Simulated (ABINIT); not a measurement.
ABINIT 10.0.3, DFT, PBE, plane waves, JTH v2.0 PBE PAW: CaSi2 (from the phase in space group 164, mp-8372), 3 atoms. Basis and mesh were picked for this test and aren't claimed converged.

```
Item                                                Value
-----------------------  --------------------------------
cell                     3.88, 3.88, 4.92 Å; 90, 90, 120°
task                                                  scf
ecut                                                15 Ha
pawecutdg                                           30 Ha
nband                                                  16
k mesh (ngkpt)                                      4×4×4
shiftk                                              0×0×0
nstep                                                 100
tolvrs                                              1e-09
occopt                                                  7
tsmear                                           0.002 Ha
diemac                                                 12
prtwf                                                   0
prtden                                                  0
iscf                                         17 (default)
npulayit                                      7 (default)
diemix                                      0.7 (default)
dielng                                  1.07748 (default)
kptopt                                        1 (default)
k-points after symmetry                                13
bands                                                  16
symmetry operations                                    12
```

One run each.

All on 2 ranks. Base settings, kept where nothing else is said: paral_kgb = 1, np_spkpt = 2, npband = 1, npfft = 1, bandpp = 16, wfoptalg = 114, nline = 4 (default), nbdbuf = 0 (default), rmm_diis = 0 (default), nnsclo = 0 (default), istwfk = set by the k-point (default). The settings tried:
- wfoptalg = 111, nline = 8, istwfk = *1
- nline = 6
- nbdbuf = -10
- paral_kgb = 0, wfoptalg = 10 (default), rmm_diis = 1
- nline = 1
- bandpp = 2, wfoptalg = 14
- bandpp = 2
- paral_kgb = 0, wfoptalg = 10 (default), nline = 2
- nline = 8
- bandpp = 1, wfoptalg = 14
- paral_kgb = 0, wfoptalg = 10 (default)
- the base settings
- bandpp = 1
- nnsclo = 2

Task: Which settings need the fewest SCF iterations, which the most, and do any fail to converge?

Result: Fewest SCF iterations: the base settings (8); nline = 8 (8); nbdbuf = -10 (8); nline = 6 (8); nnsclo = 2 (8). Most among those that reach the base run's result: nline = 1 (66). No count from: wfoptalg = 111, nline = 8, istwfk = *1 (unfinished when stopped at the time that we allowed). All the others converged.

```csv
setting,SCF iterations,end
the base settings,8,converged
nline = 8,8,converged
nbdbuf = -10,8,converged
nline = 6,8,converged
nnsclo = 2,8,converged
bandpp = 2,12,converged
"bandpp = 1, wfoptalg = 14",12,converged
"bandpp = 2, wfoptalg = 14",12,converged
"paral_kgb = 0, wfoptalg = 10 (default)",13,converged
bandpp = 1,14,converged
"paral_kgb = 0, wfoptalg = 10 (default), rmm_diis = 1",26,converged
"paral_kgb = 0, wfoptalg = 10 (default), nline = 2",53,converged
nline = 1,66,converged
```

An iteration's cost differs between solvers, so these counts don't give the time.
